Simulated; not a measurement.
## GeO2, carrier doping

The parent structure is GeO2 in the rutile structure (space group P4_2/mnm, No. 136; a = 4.488 Å, c = 2.905 Å).

Carriers are added at fixed cell with a uniform background, and the atoms are relaxed at each doping; all runs are non-spin-polarised, so magnetism, which heavy hole doping of oxygen 2p bands can bring, was not tried; the Fermi–Dirac width is that of 300 K.

Calculations: unnamed code, PBE, PAW, cutoff 420 eV, no spin-orbit coupling, earlier PAW set.

Notes on the quantities. Fermi level from band edge: Fermi level relative to the doped band's edge (positive inside the band; to 0.05 eV).

| change | gap between the host's bands | Fermi level from band edge |
|---|---|---|
| undoped | 1.22 eV | – |
| electrons 3.0×10^21 cm⁻³ | 1.19 eV | … |
| electrons 5.0×10^21 cm⁻³ | 1.18 eV | … |
| electrons 7.0×10^21 cm⁻³ | 1.16 eV | +2.65 eV |
| electrons 2.0×10^22 cm⁻³ | 0.98 eV | +3.45 eV |
| holes 3.0×10^21 cm⁻³ | 1.30 eV | +0.40 eV |
| holes 5.0×10^21 cm⁻³ | 1.35 eV | … |
| holes 7.0×10^21 cm⁻³ | 1.40 eV | +0.60 eV |
| holes 2.0×10^22 cm⁻³ | 1.72 eV | +0.80 eV |

Complete the table.


- electrons 3.0×10^21 cm⁻³, Fermi level from band edge: +1.90 eV
- electrons 5.0×10^21 cm⁻³, Fermi level from band edge: +2.30 eV
- holes 5.0×10^21 cm⁻³, Fermi level from band edge: +0.50 eV

Carriers are added with a uniform compensating background; total energy and stress of such cells depend on the potential's zero and are not compared; many-body gap narrowing is missing at this level. Stability against distortions was not tested.
